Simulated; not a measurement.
Consider YN in the rock salt structure (space group Fm-3m, No. 225; a = 4.856 Å).

It is then changed as follows: an isotropic linear strain of +0.33 %; the atoms relax in the strained cell.

Levels (PAW, earlier PAW set): PBEsol (420 eV, no spin-orbit coupling); r2SCAN (500 eV, no spin-orbit coupling); HSE06 (420 eV, scalar-relativistic without spin-orbit coupling); PBEsol+SOC (420 eV, noncollinear with spin-orbit coupling); HSE06+SOC (420 eV, with spin-orbit coupling).

One geometry, relaxed with PBEsol, under each level:

Notes on the quantities. hole mass: degenerate bands, along [100].

The valence-band top lists the three highest levels at Γ (Kramers pairs under SOC), from the VBM.

```json
[
 {"level": "PBEsol", "band gap": "0.09 eV", "lowest conduction level above the VBM at special points": "X 0.09 eV; K 2.41 eV; U 2.41 eV; Γ 3.11 eV", "valence-band top at Γ": "0.00, 0.00, 0.00 eV", "electron mass": "1.3 mₑ along k, 0.089 mₑ across (at X)", "hole mass": "0.16, 0.99, 0.99 mₑ (at Γ)", "pressure": "-1.66 GPa"},
 {"level": "r2SCAN", "band gap": "0.55 eV", "lowest conduction level above the VBM at special points": "X 0.55 eV; K 2.87 eV; U 2.87 eV; Γ 3.58 eV", "valence-band top at Γ": "–", "electron mass": "1.3 mₑ along k, 0.14 mₑ across (at X)", "hole mass": "0.17, 1.1, 1.1 mₑ (at Γ)", "pressure": "2.51 GPa"},
 {"level": "HSE06", "band gap": "1.07 eV", "lowest conduction level above the VBM at special points": "X 1.07 eV; K 3.52 eV; U 3.52 eV; Γ 4.33 eV", "valence-band top at Γ": "–", "electron mass": "–", "hole mass": "–", "pressure": "–"},
 {"level": "PBEsol+SOC", "band gap": "0.07 eV", "lowest conduction level above the VBM at special points": "X 0.07 eV; K 2.40 eV; U 2.40 eV; Γ 3.08 eV", "valence-band top at Γ": "0.00, 0.00, -0.06 eV", "electron mass": "–", "hole mass": "0.22, 1.0 mₑ (at Γ)", "pressure": "-1.67 GPa"},
 {"level": "HSE06+SOC", "band gap": "1.04 eV", "lowest conduction level above the VBM at special points": "X 1.04 eV; K 3.49 eV; U 3.49 eV; Γ 4.29 eV", "valence-band top at Γ": "0.00, 0.00, -0.07 eV", "electron mass": "–", "hole mass": "–", "pressure": "–"}
]
```

Single points use the geometry relaxed with PBEsol. Their cutoffs differ, which shifts pressures a little. HSE06 was sampled on its mesh, a few special points and the semilocal edge points, so its gap is an upper bound. The spin-orbit shifts are approximate. Effective masses come from finite differences of ±0.01 Å⁻¹. Along k means along the line from Γ to the band edge. Whether these cells are dynamically stable was not tested. A zero or small gap of YN can be the functional's error rather than a property of the material.
